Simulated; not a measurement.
Start from K2S in the anti-fluorite structure (space group Fm-3m, No. 225; a = 7.336 Å). Axes: x, y, z lie along the cube axes.

Structures relaxed with PBEsol (PAW; 420 eV plane waves; no spin-orbit coupling).

Base:

Simulated powder pattern, Cu Kα, λ = 1.54184 Å (kinematic, ideal powder, no thermal factors, no anomalous dispersion; the 10 strongest lines at most, above 2 %, up to 2θ = 90°):

```csv
2θ (°),I/Imax (%),hkl
20.97,23,(111)
24.27,23,(200)
34.58,100,(220)
40.80,9.9,(311)
42.70,6.2,(222)
49.71,16,(400)
56.06,7.2,(420)
61.97,30,(422)
72.95,8.8,(440)
83.31,12,(620)
```

One thing is altered: biaxial strain +2.00 %, plane normal [001], relaxed out of plane (Cartesian); in-plane vectors clamped, the third vector and the atoms free.

After the change:

Simulated powder pattern, Cu Kα, λ = 1.54184 Å (kinematic, ideal powder, no thermal factors, no anomalous dispersion; the 10 strongest lines at most, above 2 %, up to 2θ = 90°):

```csv
2θ (°),d (Å),I/Imax (%),hkl
20.79,4.273,35,(111)
23.78,3.741,24,(200)
24.58,3.622,11,(002)
33.88,2.646,53,(220)
34.46,2.602,100,(202)
40.09,2.249,10,(311)
42.31,2.136,9.5,(222)
48.67,1.871,17,(400)
61.00,1.519,31,(422)
62.11,1.494,15,(224)
```

The indices refer to the base's conventional cell; one index is shown for lines that coincide. The space group is now I4/mmm (No. 139).

No phonon test of stability was made.
